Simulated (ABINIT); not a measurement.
Input and output of a self-consistent single point for Li₂O (Fm-3m, 3 atoms in the cell) (ABINIT).

Computed with PBE, norm-conserving pseudopotentials (PseudoDojo nc-sr-05 PBE standard) (plane waves; ABINIT 10.0.3).

The change in words: lattice scaled by 0.98. Reference geometry:
```yaml
crystal:
  lattice:
    - [0.00000, 2.30884, 2.30884]
    - [2.30884, 0.00000, 2.30884]
    - [2.30884, 2.30884, 0.00000]
  atoms:
    - { symbol: Li, position: [0.25000, 0.25000, 0.25000] }
    - { symbol: Li, position: [0.75000, 0.75000, 0.75000] }
    - { symbol: O, position: [0.00000, 0.00000, 0.00000] }
```

Reference input (self-consistent single point, DFT, PBE, plane waves, norm-conserving pseudopotentials (PseudoDojo nc-sr-05 PBE standard)): pseudos = [Li.upf, O.upf]; ecut = 42 Ha; occopt = 3; tsmear = 0.01 eV; ngkpt = 12 12 12; nshiftk = 1; shiftk = 0 0 0; potentials = PseudoDojo nc-sr-05 PBE standard; nband = 11; kptopt = 1; nstep = 60; tolvrs = 1e-10. This run's input differs from it in these lines:

```diff
@@ -3,3 +3,3 @@
 pseudos "Li.upf, O.upf"
-acell 3.2651999124 3.2651999124 3.2651999124 Angstrom
+acell 3.1998957727 3.1998957727 3.1998957727 Angstrom
 rprim
```

Output, abridged:

```
--- !BeginCycle
solver: {iscf: 7, nstep: 60, nline: 4, wfoptalg: 0, }
tolerances: {tolvrs: 1.00E-10, }
...

     iter   Etot(hartree)      deltaE(h)  residm     vres2
 ETOT  1  -30.930467977360    -3.093E+01 8.598E-02 5.487E+02
 ETOT  2  -30.885113887298     4.535E-02 9.085E-03 7.298E+02
 ETOT  3  -31.066918372266    -1.818E-01 5.354E-03 8.083E+00
 ETOT  4  -31.068488799202    -1.570E-03 9.867E-04 4.897E-01
 ETOT  5  -31.068541026850    -5.223E-05 1.680E-05 2.493E-02
   [... 2 lines left out ...]
 ETOT  8  -31.068546110200    -4.932E-10 2.156E-06 4.182E-07
 ETOT  9  -31.068546110196     3.716E-12 7.786E-08 5.354E-08
 ETOT 10  -31.068546110209    -1.262E-11 3.989E-07 2.826E-10
 ETOT 11  -31.068546110209    -2.309E-13 1.421E-08 1.373E-13
 At SCF step   11       vres2   =  1.37E-13 < tolvrs=  1.00E-10 =>converged.

 Cartesian components of stress tensor (hartree/bohr^3)
  sigma(1 1)= -1.94505313E-04  sigma(3 2)=  0.00000000E+00
  sigma(2 2)= -1.94505313E-04  sigma(3 1)=  0.00000000E+00
  sigma(3 3)= -1.94505313E-04  sigma(2 1)=  0.00000000E+00

 ----iterations are completed or convergence reached----

 reduced coordinates (array xred) for    3 atoms
       0.250000000000      0.250000000000      0.250000000000
       0.750000000000      0.750000000000      0.750000000000
       0.000000000000      0.000000000000      0.000000000000
 cartesian forces (eV/Angstrom) at end:
    1     -0.00000000000000    -0.00000000000000     0.00000000000000
    2      0.00000000000000     0.00000000000000    -0.00000000000000
   [... lines left out ...]
 Fermi (or HOMO) energy (hartree) =   0.19902   Average Vxc (hartree)=  -0.36461
 Fermi (or HOMO) energy (eV) =   5.41571   Average Vxc (eV)=  -9.92142
   [... lines left out ...]
total_energy        : -3.10685461102088E+01
total_energy_eV     : -8.45418134177002E+02
band_energy         : -7.14278936614168E+00
...

-Cartesian components of stress tensor (GPa)         [Pressure=  5.7225E+00 GPa]
- sigma(1 1)= -5.72254292E+00  sigma(3 2)=  0.00000000E+00
- sigma(2 2)= -5.72254292E+00  sigma(3 1)=  0.00000000E+00
- sigma(3 3)= -5.72254292E+00  sigma(2 1)=  0.00000000E+00

 Calculation completed.
```

The run converged in 11 iterations. Against the reference run the free energy rises by 8.6 meV/atom, the pressure goes from 0.22 to 5.72 GPa and the gap on the mesh goes from 5.009 to 5.129 eV.

The starting cell has typed, rounded lattice constants, without a prior relaxation at this level. Its lattice was rescaled by a random factor within 2.5 % of one. For this run, on top of that: lattice scaled by 0.98. With a pressure of about 6 GPa the cell is away from its equilibrium volume at this level.

Cost on one core of a shared machine: roughly 60 s.
